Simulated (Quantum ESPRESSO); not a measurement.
Output of a Quantum ESPRESSO run (abridged):

```
     Message from routine setup:
     using ibrav=0 with symmetry is DISCOURAGED, use correct ibrav instead
     G-vector sticks info
     --------------------
     sticks:   dense  smooth     PW     G-vecs:    dense   smooth      PW
     Sum        2867    1429    421               178655    63115    9927

     bravais-lattice index     =            0
     lattice parameter (alat)  =      10.8010  a.u.
     unit-cell volume          =    1322.1098 (a.u.)^3
     number of atoms/cell      =           10
     number of atomic types    =            2
     number of electrons       =       146.00
     number of Kohn-Sham states=           88
     kinetic-energy cutoff     =      50.0000  Ry
     charge density cutoff     =     400.0000  Ry
     scf convergence threshold =      1.0E-10
     mixing beta               =       0.5000
     number of iterations used =            8  plain     mixing
     Exchange-correlation= PBESOL
                           (   1   4  10   8   0   0   0)

     crystal axes: (cart. coord. in units of alat)
               a(1) = (   0.424537  -0.905411   0.000000 )
               a(2) = (   0.424537   0.905411   0.000000 )
               a(3) = (   0.000000   0.000000   1.364852 )

     reciprocal axes: (cart. coord. in units 2 pi/alat)
               b(1) = (  1.177754 -0.552236  0.000000 )
               b(2) = (  1.177754  0.552236 -0.000000 )
               b(3) = ( -0.000000  0.000000  0.732680 )

     ./La.GGA-PBE-paw-v1.0.UPF
     Pseudo is Projector augmented-wave + core cor, Zval = 11.0
     Shape of augmentation charge: BESSEL
     Using radial grid of 1101 points,  8 beta functions with:
     Q(r) pseudized with 0 coefficients

     ./Co_pbe_v1.2.uspp.F.UPF
     Pseudo is Ultrasoft + core correction, Zval = 17.0
     Using radial grid of  863 points,  6 beta functions with:
     Q(r) pseudized with  8 coefficients,  rinner =    1.200   1.200   1.200
   [... lines left out ...]
         3        La     tau(   3) = (   0.4245370   0.6265441   0.8093571  )
         4        La     tau(   4) = (   0.4245370   0.2788665   0.1269312  )
         5        Co     tau(   5) = (   0.6368055  -0.1593523   0.3412130  )
         6        Co     tau(   6) = (   0.6368055   0.1593523   1.0236389  )
         7        Co     tau(   7) = (   0.2122685   0.1593523   1.0236389  )
         8        Co     tau(   8) = (   0.2122685  -0.1593523   0.3412130  )
         9        Co     tau(   9) = (   0.0000000   0.0000000   0.0000000  )
        10        Co     tau(  10) = (   0.4245370   0.0000000   0.6824259  )

     number of k points=    18  Fermi-Dirac smearing, width (Ry)=  0.0073
                       cart. coord. in units 2pi/alat
        k(    1) = (   0.0000000   0.0000000   0.0000000), wk =   0.0133333
        k(    2) = (   0.0000000   0.0000000   0.2442268), wk =   0.0266667
        k(    3) = (   0.2355507   0.1104471   0.0000000), wk =   0.0533333
   [... 15 lines left out ...]

     Dense  grid:   178655 G-vectors     FFT dimensions: (  72,  72,  96)

     Smooth grid:    63115 G-vectors     FFT dimensions: (  50,  50,  72)

     Initial potential from superposition of free atoms

     starting charge     139.9658, renormalised to     146.0000
     Self-consistent Calculation

     iteration #  1     ecut=    50.00 Ry     beta= 0.50
     Davidson diagonalization with overlap
     ethr =  1.00E-02,  avg # of iterations =  2.2

     total energy              =   -3478.82839292 Ry
     estimated scf accuracy    <     178.08095508 Ry

     total magnetization       =     6.94 Bohr mag/cell
     absolute magnetization    =     8.21 Bohr mag/cell

     iteration #  2     ecut=    50.00 Ry     beta= 0.50
     Davidson diagonalization with overlap
     ethr =  1.00E-02,  avg # of iterations =  9.1

     total energy              =   -3587.97411230 Ry
     estimated scf accuracy    <     453.81609407 Ry

     total magnetization       =     1.29 Bohr mag/cell
     absolute magnetization    =     1.31 Bohr mag/cell

     iteration #  3     ecut=    50.00 Ry     beta= 0.50
     Davidson diagonalization with overlap
     ethr =  1.00E-02,  avg # of iterations =  5.6

     total energy              =   -3600.06156998 Ry
     estimated scf accuracy    <      86.96475744 Ry

   [... lines left out ...]
     ethr =  1.52E-12,  avg # of iterations =  6.1

     total energy              =   -3595.96104721 Ry
     estimated scf accuracy    <          5.8E-10 Ry

     total magnetization       =     4.76 Bohr mag/cell
     absolute magnetization    =     7.92 Bohr mag/cell

     iteration # 28     ecut=    50.00 Ry     beta= 0.50
     Davidson diagonalization with overlap
     ethr =  3.97E-13,  avg # of iterations =  5.7

     Magnetic moment per site  (integrated on atomic sphere of radius R)
     atom   1 (R=0.216)  charge=  8.1312  magn= -0.1401
     atom   2 (R=0.216)  charge=  8.1312  magn= -0.1401
     atom   3 (R=0.216)  charge=  8.1312  magn= -0.1401
     atom   4 (R=0.216)  charge=  8.1312  magn= -0.1401
     atom   5 (R=0.175)  charge= 15.4291  magn=  1.0814
     atom   6 (R=0.175)  charge= 15.4291  magn=  1.0814
     atom   7 (R=0.175)  charge= 15.4291  magn=  1.0814
     atom   8 (R=0.175)  charge= 15.4291  magn=  1.0814
     atom   9 (R=0.175)  charge= 15.4096  magn=  0.9917
     atom  10 (R=0.175)  charge= 15.4096  magn=  0.9917
     End of self-consistent calculation

 ------ SPIN UP ------------

          k = 0.0000 0.0000 0.0000 (  7913 PWs)   bands (ev):

   -80.9635 -80.9620 -80.9369 -80.9369 -80.8362 -80.8346 -44.5258 -44.5013
   -44.3074 -44.3020 -44.2883 -44.2852 -44.1614 -44.1524 -44.1496 -44.1432
   -44.1394 -44.1192 -44.1151 -44.1090 -44.1023 -44.0991 -43.9637 -43.9516
   -17.9637 -17.7863 -17.7208 -17.5604  -2.2111  -2.1422  -1.9786  -1.9186
    -1.9012  -1.7040  -1.6092  -1.4308  -1.2212  -1.1430  -1.0529  -1.0138
     8.5140  10.0538  10.9245  11.0585  11.1280  11.1297  11.1848  11.2837
    11.5222  11.7388  11.8269  11.8857  11.9639  12.1105  12.1355  12.2808
    12.4318  12.4331  12.5063  12.7025  12.7465  12.7631  12.8387  13.1364
    13.2266  13.2383  13.3777  13.3920  13.4497  13.4579  13.4659  13.5299
    13.5521  14.0589  14.2268  14.3344  14.5465  14.8826  15.1467  15.1794
    15.1885  15.4756  15.4847  15.8807  15.9338  16.1150  16.1937  16.5631

          k = 0.0000 0.0000 0.2442 (  7863 PWs)   bands (ev):

   -80.9631 -80.9624 -80.9369 -80.9369 -80.8358 -80.8350 -44.5200 -44.5078
   -44.3060 -44.3034 -44.2874 -44.2859 -44.1613 -44.1592 -44.1424 -44.1406
   -44.1362 -44.1213 -44.1165 -44.1115 -44.1017 -44.1000 -43.9605 -43.9545
   -17.9351 -17.8601 -17.6513 -17.5847  -2.1379  -2.0955  -1.9885  -1.9424
    -1.9386  -1.9084  -1.3815  -1.3634  -1.2341  -1.1549  -1.1394  -1.0551
     8.8757   9.6366  10.9110  10.9515  11.1359  11.1964  11.2850  11.3514
    11.5684  11.6222  11.8705  11.8941  12.1082  12.1884  12.2214  12.3024
    12.4095  12.4569  12.6222  12.6266  12.6622  12.8981  12.9691  12.9786
    13.0954  13.2566  13.2697  13.3053  13.3070  13.4579  13.4629  13.5905
    13.6059  13.7973  13.8889  14.0306  14.7322  14.7732  14.8021  15.0642
    15.2694  15.2870  15.6217  15.8940  16.3720  16.3851  16.4742  16.6263

   [... 16 blocks of this kind left out ...]

 ------ SPIN DOWN ----------

          k = 0.0000 0.0000 0.0000 (  7913 PWs)   bands (ev):

   -79.5512 -79.5412 -79.5296 -79.5196 -79.5150 -79.5150 -43.0879 -43.0431
   -42.9506 -42.9498 -42.9097 -42.8616 -42.8559 -42.8534 -42.8285 -42.8270
   [... lines left out ...]
     the Fermi energy is    14.3920 ev
!    total energy              =   -3595.96104722 Ry
   [... lines left out ...]

     total magnetization       =     4.76 Bohr mag/cell
     absolute magnetization    =     7.92 Bohr mag/cell

     convergence has been achieved in  28 iterations

     Forces acting on atoms (cartesian axes, Ry/au):

     atom    1 type  1   force =     0.00000000   -0.01123151    0.00542234
     atom    2 type  1   force =     0.00000000    0.01123151    0.00542234
     atom    3 type  1   force =     0.00000000    0.01123151   -0.00542234
     atom    4 type  1   force =     0.00000000   -0.01123151   -0.00542234
     atom    5 type  2   force =     0.00000000    0.00783969   -0.00000000
     atom    6 type  2   force =     0.00000000   -0.00783969    0.00000000
     atom    7 type  2   force =     0.00000000   -0.00783969    0.00000000
     atom    8 type  2   force =     0.00000000    0.00783969    0.00000000
     atom    9 type  2   force =     0.00000000    0.00000000    0.00000000
     atom   10 type  2   force =    -0.00000000    0.00000000   -0.00000000

     Total force =     0.029462     Total SCF correction =     0.000003

          total   stress  (Ry/bohr**3)                   (kbar)     P=      -63.98
  -0.00046708  -0.00000000   0.00000000          -68.71       -0.00        0.00
   0.00000000  -0.00039263   0.00000000            0.00      -57.76        0.00
   0.00000000   0.00000000  -0.00044514            0.00        0.00      -65.48

   JOB DONE.
```

Task: Reconstruct the input of this run.

Result: Other spellings and defaults could give the same log, and not every line can be read from it. The input that was run (DFT, PBEsol, plane waves, SSSP 1.1.2 efficiency (PBE) pseudopotentials):

```fortran
&CONTROL
   calculation = 'scf'
   prefix = 'run'
   outdir = './tmp'
   pseudo_dir = './'
   tprnfor = .true.
   tstress = .true.
/
&SYSTEM
   ibrav = 0
   nat = 10
   ntyp = 2
   ecutwfc = 50
   ecutrho = 400
   occupations = 'smearing'
   smearing = 'fermi-dirac'
   degauss = 0.0073499
   nspin = 2
   starting_magnetization(2) = 0.176
   input_dft = 'pbesol'
/
&ELECTRONS
   conv_thr = 1.0d-10
   mixing_beta = 0.5
/
ATOMIC_SPECIES
La   138.9055  La.GGA-PBE-paw-v1.0.UPF
Co    58.9332  Co_pbe_v1.2.uspp.F.UPF
ATOMIC_POSITIONS {crystal}
La    0.8460000000    0.1540000000    0.4070000000
La    0.6540000000    0.3460000000    0.9070000000
La    0.1540000000    0.8460000000    0.5930000000
La    0.3460000000    0.6540000000    0.0930000000
Co    0.8380000000    0.6620000000    0.2500000000
Co    0.6620000000    0.8380000000    0.7500000000
Co    0.1620000000    0.3380000000    0.7500000000
Co    0.3380000000    0.1620000000    0.2500000000
Co    0.0000000000    0.0000000000    0.0000000000
Co    0.5000000000    0.5000000000    0.5000000000
K_POINTS {automatic}
5 5 3  0 0 0
CELL_PARAMETERS {angstrom}
   2.4265000000    -5.1750000000     0.0000000000
   2.4265000000     5.1750000000     0.0000000000
   0.0000000000     0.0000000000     7.8010000000
```

The starting cell comes from a database of published, mostly measured structures (it also holds non-ambient and calculated ones), without a prior relaxation at this level. The magnetic order is the one reached from the typed start; others were not searched systematically. With a pressure of about -6 GPa the cell is away from its equilibrium volume at this level.
